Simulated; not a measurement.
What biaxial strain −0.83 %, plane normal [111], relaxed out of plane does to Mo

The reference is Mo in the bcc (W type) structure (space group Im-3m, No. 229; a = 3.1611 Å; relaxed with 0.1 eV smearing). Axes: x, y, z lie along the cube axes.

Modification: compressive biaxial strain of 0.83 % in the plane normal to [111], as in epitaxy on a mismatched substrate; the out-of-plane cell vector and the atoms relax.

All numbers come from PBE, no SOC. k-mesh 29×29×29 (Γ-centred); smearing 0.1 eV (Fermi–Dirac).

| quantity | base | changed | shift |
|---|---|---|---|
| space group | Im-3m (No. 229) | R-3m (No. 166) | – |
| shortest interatomic distance | 273.8 pm | 272.0 pm | -1.8 pm |
| energy relative to the base (free energy F) | 0 meV/atom | +2.7 meV/atom | +2.7 meV/atom |
| band gap | zero | zero | – |
| out-of-plane strain | – | +0.85 % | – |
| ratio −ε⊥/ε∥ | – | 1.02 | – |

Final structure (turned so that z lies along the plane normal):

```xyz
1
Lattice="4.4334 0.0000 0.0000 2.2167 3.8395 0.0000 2.2167 -1.2798 0.9203" Properties=species:S:1:pos:R:3 pbc="T T T"
Mo     0.0000     0.0000     0.0000
```

Cost of the whole job for the changed cell (relaxation, final SCF and bands): roughly 2.2 core-minutes.

No phonon test of stability was made. All final runs are without spin polarisation.
